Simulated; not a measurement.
**How the formation enthalpy of CdS (model structure, started from the PtS type, P4₂/mmc, No. 131, 4 atoms in the cell) moves with the method**

No measured value is used here.

```json
[
 {"level (code)": "PBE", "value (eV/atom)": "-0.344"},
 {"level (code)": "PBEsol", "value (eV/atom)": "-0.305"},
 {"level (code)": "PBE-D3(BJ)", "value (eV/atom)": "___"}
]
```

Task: Complete the blanks.

Result: 
- PBE-D3(BJ), value (eV/atom): -0.318

Each level is taken at its own relaxed cell. The program's density-functional and Hartree–Fock values are scalar-relativistic unless marked +SOC, with PAW data made under PBE.

A model structure was made by putting elements into a prototype or built by hand; it is no filed structure, need not be a known phase, and can be a saddle point held by its symmetry.
